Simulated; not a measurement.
CsCl-type TlI (high-temperature phase), treated with r²SCAN (plane waves, PAW).

Settings: plane-wave cutoff 500 eV, 10×10×10 k mesh, Fermi–Dirac smearing 0.05 eV, scalar-relativistic PAW data made under PBE.

Computed at the level's own relaxed cell.

**Question.** Predict the equilibrium volume per atom, lattice parameter a and band gap.

**Answer.** 
- equilibrium volume per atom: 38.24 Å³/atom
- lattice parameter a: 4.245 Å
- band gap: 2.11 eV (on the SCF k mesh)

Spin–orbit coupling is not included; with these elements it can move the gap by several tenths of an eV or more.

Computed values are for the static lattice.

Computing time: around 26 core-seconds (rough).
